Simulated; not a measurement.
Structure of amorphous Si₂₂O₂₂C₁₁N₁₁H₈ (periodic cell):

```xyz
74
Lattice="9.8274 -0.0788 0.2450 -0.0788 10.1725 -0.0183 0.2450 -0.0183 9.6015" Properties=species:S:1:pos:R:3 pbc="T T T"
Si     1.5483     2.0076     5.6064
Si     7.1426     8.9250     2.1489
Si     7.4224     7.0836     0.6146
Si     8.9824     5.7363     2.8084
Si     7.6315     9.2874     9.2600
Si     4.9773     1.6254     0.3355
Si     4.8589     2.8842     7.9912
Si     3.4464     7.8442     8.9557
Si     7.0389     9.1347     6.6899
Si     0.9337     3.1887     3.1153
Si     9.0012     8.2755     4.5228
Si     0.8780     6.5324     9.5821
Si     3.2553     1.1715     4.0936
Si     0.5196     1.7219     0.3969
Si     2.6544     5.6253     4.1769
Si     5.1054     9.1320     4.3443
Si     4.3372     5.7644     6.6368
Si     7.0968     6.2097     5.2863
Si     0.4574     3.9035     7.7014
Si     0.2300    10.0045     7.5895
Si     5.6510     1.6238     5.5864
Si     7.9031     3.9907     6.0143
O      0.5137     0.3078     9.1996
O      4.4715     2.0162     6.6805
O      1.0576     0.9212     6.7120
O      4.5334    10.1319     0.2500
O      8.7124     3.6797     7.4235
O      6.1842     2.0749     8.6364
O      1.4708     3.3949     6.5099
O      3.9053     2.4429     9.2924
O      5.8413     9.5801     2.9067
O      3.5612     9.7539     4.3517
O      0.3249     9.2940     4.9699
O      7.5482     6.0201     3.6616
O      4.7636     1.8636     4.2268
O      1.0697     8.5771     7.5677
O      6.8685     2.7096     5.7041
O      0.7710     2.9846     9.0149
O      0.4497     2.2548     4.3924
O      3.0805     5.2756     5.7340
O      2.1876     4.1658     3.5423
O      3.9121     6.9443     7.6657
O      8.8519     1.8594     1.4854
O      8.4117     9.0773     3.1920
C      4.8878     9.1617     8.9065
C      8.6308     3.1119     1.8355
C      1.6651     1.8896     1.9331
C      4.8685     7.2719     4.4014
C      3.0007     6.9891     1.0856
C      9.3152     3.9521     2.6073
C      1.6040     8.0543     8.7223
C      4.0040     6.7135     3.4345
C      5.7048     2.4620     1.7836
C      3.9225     7.2281     2.1143
C      0.1974     6.8241     3.7570
N      8.9736     6.4792     1.2093
N      0.7294     5.5283     8.1569
N      1.8845     6.2682     1.1366
N      8.3438     9.7664     7.6930
N      7.7214     7.8446     5.6765
N      6.0241    10.0741     5.6210
N      5.0492     4.5474     7.6608
N      2.6598     1.2115     2.3990
N      6.0753     8.9943     8.3131
N      1.3336     6.7640     4.3457
N      5.4073     6.4220     5.4623
H      1.1332     8.7224     5.0279
H      4.9600     3.0340     2.3368
H      4.7227     7.9036     1.8223
H      6.2600     1.8280     2.4686
H      5.4398     5.0244     8.4830
H      8.9176     3.9673     4.9474
H      6.4080     3.1666     1.3131
H      0.9679     6.0997     7.3420
```

These are PBE, scalar-relativistic without spin-orbit coupling (plane waves to 420 eV, PAW) values and carry that method's errors. In the spin-polarised cell the level spacing at the Fermi energy can part levels of unlike spin.

The cell was made by melting and quenching with the CHGNet potential and then relaxed with DFT. O and N atoms were pushed apart under 1.9 Å during the dynamics, to hinder bonds among them. The hot cell started wider than the set density and was brought back towards it in steps. It is the lowest in DFT energy of 2 quenches. It is a model cell: composition and starting density were chosen by hand, and all elements were melted together. No dispersion term was used. Its density started from a set value of 2.20 and ended at 2.19 g/cm³. Cooling (nominally 470 K/ps over its main leg) ran many orders faster than in experiment, which tends to leave more defects and strain. One small periodic cell is one sample of the glass; other quenches scatter about these values. Volume and shape were free in the relaxation.

Bonds are counted up to Si-Si 2.60 Å, Si-O 1.92 Å, Si-C 2.19 Å, Si-N 2.08 Å, Si-H 1.70 Å, O-O 1.58 Å, O-C 1.58 Å, O-N 1.64 Å, O-H 1.20 Å, C-C 1.78 Å, C-N 1.66 Å, C-H 1.32 Å, N-N 1.70 Å, N-H 1.26 Å, H-H 0.90 Å. Two cations that share two anions don't count as bonded, nor two that share one unless they lie closer than Si-Si 2.38 Å, Si-C 2.00 Å, C-C 1.63 Å.

Problem. Give the coordination numbers, mean bond lengths and angles.

Solution. 
- Mean coordination of Si = 3.95 (1 with 3, 21 with 4)
- Mean coordination of O = 2.00 (22 with 2)
- Mean coordination of C = 3.00 (1 with 2, 9 with 3, 1 with 4)
- Mean coordination of N = 2.73 (3 with 2, 8 with 3)
- Mean coordination of H = 1.00 (8 with 1)
- Mean Si-O bond = 1.656 Å (spread 0.026 Å, 40 counted)
- Mean Si-N bond = 1.767 Å (spread 0.045 Å, 23 counted)
- Mean Si-C bond = 1.887 Å (spread 0.041 Å, 13 counted)
- Mean Si-Si bond = 2.453 Å (spread 0.044 Å, 5 counted)
- Bond angle at Si = mean 108.7°, spread 12.7°
- Bond angle at O = mean 131.0°, spread 21.7°
- Bond angle at C = mean 117.9°, spread 8.8°
- Bond angle at N = mean 119.9°, spread 13.5°

Problem. Which atoms depart from the most common coordination of their element?

Solution. Si3 has 3 (N56 1.77 Å, Si2 2.41 Å, Si5 2.42 Å); C46 has 2 (O43 1.32 Å, C50 1.33 Å); C53 has 4 (H70 1.09 Å, H68 1.09 Å, H73 1.10 Å, Si6 1.82 Å); N58 has 2 (C49 1.33 Å, Si12 1.73 Å); N63 has 2 (C47 1.29 Å, Si13 1.80 Å); N65 has 2 (C55 1.28 Å, Si15 1.75 Å).
